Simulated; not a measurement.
For Y₂N (model structure, started from the Cu2Sb type, P4/mmm, No. 123, 3 atoms in the conventional cell, to which a and c refer), PBEsol (plane waves, PAW) gives:

- lattice parameter a = 3.487 Å
- c axis length = 4.761 Å
- bulk modulus B0 = 101 GPa

Question: What does r²SCAN (plane waves, PAW) give for the same quantities?

Answer: 
- lattice constant a: 3.537 Å (grows by 1.4 %)
- lattice parameter c: 4.799 Å (rises by 0.8 %)
- bulk modulus: 95.9 GPa (drops by 5.0 %)

Changes are worked out from the printed values.

Unless a cell is named, each level is at its own relaxed cell (PBEsol 19.30, r²SCAN 20.01 Å³/atom).

Caveats: the bulk modulus is −V dP/dV from two relaxed cells at ±2 % in volume (PBEsol, r²SCAN). The program's density-functional and Hartree–Fock values are scalar-relativistic unless marked +SOC, with PAW data made under PBE.

A model structure was made by putting elements into a prototype or built by hand; it is no filed structure, need not be a known phase, and can be a saddle point held by its symmetry.
